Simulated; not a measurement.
Surface energy of faces of hcp Os in PBE and in LDA, in the program (plane waves, PAW). Symmetric slabs relaxed with PBE from ideal cuts in 1x1 cells (the lowest computed cut and spin start of each face; real faces may reconstruct in larger cells); LDA values are single points on them, with the bulk at the same level. No spin-orbit coupling, no U.

| face | PBE (J/m²) | LDA (J/m²) |
|---|---|---|
| (0001) | 2.96 | 3.52 |
| (10-10) | 3.43 | ? |
| (10-11) | 3.47 | 4.03 |
| (10-12) | 3.62 | 4.24 |
| (11-20) | 4.14 | 4.73 |
| (11-21) | 3.98 | 4.62 |
| (11-22) | 3.81 | 4.42 |
| (20-21) | 3.57 | 4.14 |
| (21-30) | 4.00 | 4.58 |

Q: Fit a straight line y = a·x + b by least squares to the 8 complete rows (x: PBE (J/m²); y: LDA (J/m²)).

A: the means are x̄ = 3.6937 and ȳ = 4.2850; Σ(x − x̄)² = 0.99759 and Σ(x − x̄)(y − ȳ) = 1.0402, so a = 1.043 and b = ȳ − a·x̄ = 0.434. The largest residual is 0.037.

Q: What does the line predict for the withheld row, (10-10), and what did the calculation give?

A: the line gives 4.01; the calculation gave 3.98, a miss of -0.03, of the size of the fitted rows' scatter and rounding.

The program is a quantum-chemistry and plane-wave code.
